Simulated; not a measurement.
A self-consistent single point of GeTe (R3m, 2 atoms in the cell) with the unnamed code.

Computed with PBE, norm-conserving files (source: dft) (plane waves; the unnamed code).

The change in words: lattice scaled by 0.98; basis.ecutwfc: 30.9 Ry → 98.9 Ry; hamiltonian.pseudopotentials: {kind: paw} (the program's default PAW files) → {kind: nc, source: dft}. Reference geometry:
```
CELL_PARAMETERS angstrom
      2.10078     1.21288     3.69006
     -2.10078     1.21288     3.69006
      0.00000    -2.42577     3.69006
ATOMIC_POSITIONS crystal
  Ge 0.99675 0.99675 0.99675
  Te 0.52878 0.52878 0.52878
```

Reference input (self-consistent single point, DFT, PBE, plane waves, PAW files): basis.ecutwfc = 30.9 Ry; kpoints.mp_grid.grid = 7 7 7; hamiltonian.xc = pbe; hamiltonian.pseudopotentials = {kind: paw} (the program's default PAW files); scf.occupations.method = fixed. This run's input differs from it in these lines:

Unnamed-code input:
```diff
@@ -2,5 +2,5 @@
   lattice:
-    - [2.100778, 1.212885, 3.690064]
-    - [-2.100778, 1.212885, 3.690064]
-    - [0.000000, -2.425771, 3.690064]
+    - [2.058762, 1.188627, 3.616263]
+    - [-2.058762, 1.188627, 3.616263]
+    - [0.000000, -2.377256, 3.616263]
   atoms:
@@ -9,3 +9,3 @@
 basis:
-  ecutwfc: 30.9 Ry
+  ecutwfc: 98.9 Ry
 kpoints:
@@ -14,3 +14,3 @@
   xc: pbe
-  pseudopotentials: { paw: { folder: ./paw }, kind: paw }
+  pseudopotentials: { kind: nc, source: dft }
 scf:
```

Log, with long lists cut:

```
SCF iter   1: F=—  HF=-5394.215458 eV  |F-HF|=—  |Δ(HF+E_count)|=         —  Δρ=1.56e-2  dr2=1.05e-1  ethr=3.10e-3  ⟨swp⟩=6.2  Hψ=3892  notcnv=0  defer=65
all-band conjugate gradients solve this SCF's bands
preconditioner: auto → none
SCF iter   2: F=—  HF=-5394.209850 eV  |F-HF|=—  |Δ(HF+E_count)|=   5.61e-3  Δρ=7.35e-3  dr2=2.14e-2  ethr=3.51e-4  ⟨swp⟩=4.1  Hψ=2045  notcnv=0  defer=86
SCF iter   3: F=—  HF=-5394.212226 eV  |F-HF|=—  |Δ(HF+E_count)|=   2.38e-3  Δρ=2.85e-3  dr2=5.84e-3  ethr=7.15e-5  ⟨swp⟩=4.0  Hψ=1370  notcnv=0  defer=87
SCF iter   4: F=—  HF=-5394.211142 eV  |F-HF|=—  |Δ(HF+E_count)|=   1.08e-3  Δρ=4.43e-4  dr2=6.43e-5  ethr=1.95e-5  ⟨swp⟩=4.6  Hψ=1748  notcnv=0  defer=86
SCF iter   5: F=—  HF=-5394.211094 eV  |F-HF|=—  |Δ(HF+E_count)|=   4.81e-5  Δρ=1.65e-4  dr2=6.15e-6  ethr=2.14e-7  ⟨swp⟩=4.1  Hψ=2006  notcnv=0  defer=87
SCF iter   6: F=—  HF=-5394.211094 eV  |F-HF|=—  |Δ(HF+E_count)|=   4.78e-7  Δρ=3.86e-5  dr2=3.69e-7  ethr=2.05e-8  ⟨swp⟩=2.3  Hψ=1377  notcnv=0  defer=86
SCF iter   7: F=-5394.211094 eV  HF=-5394.211094 eV  |F-HF|=1.29e-8  |Δ(HF+E_count)|=   2.00e-7  Δρ=1.09e-5  dr2=2.84e-8  ethr=3.33e-10  ⟨swp⟩=15.3  Hψ=7234  notcnv=0
SCF 1 converged in 7 iterations: F = -5394.211094 eV  dr2 = 2.84e-8
Free energy (F): -5394.211094 eV
Internal energy: -5394.211094 eV  (E = F + TS)
E sigma→0 (E₀):  -5394.211094 eV
Fermi energy:    9.998712 eV
--- Forces (eV/Å), atoms counted from 1 ---
  atom   1  Ge     0.00000000    -0.00000002     0.17384611
  atom   2  Te     0.00000000     0.00000002    -0.17384588
--- Stress (GPa, compression-positive) ---
        3.664929       0.000000      -0.000000
        0.000000       3.664929       0.000000
       -0.000000       0.000000       2.247377
  P = ⅓ Tr σ = 3.1924 GPa (31.924 kbar)
  The stress holds the Pulay correction. Without it, at fixed plane waves, as pw.x and ABINIT print it: P = 3.1890 GPa
```

The run converged in 7 iterations. Against the reference run the pressure goes from 0.04 to 3.19 GPa, the largest force goes from 0.050 to 0.174 eV/Å and the gap on the mesh goes from 0.721 to 0.640 eV.

The starting cell comes from a database of computed structures (which also holds hypothetical and non-ambient phases and stackings), without a prior relaxation at this level. Its lattice was rescaled by up to half a per cent. One atom was moved a little off its site on purpose. For this run, on top of that: lattice scaled by 0.98. Spin-orbit coupling is off. The unnamed code's pressure includes its estimate of the finite-basis (Pulay) stress.
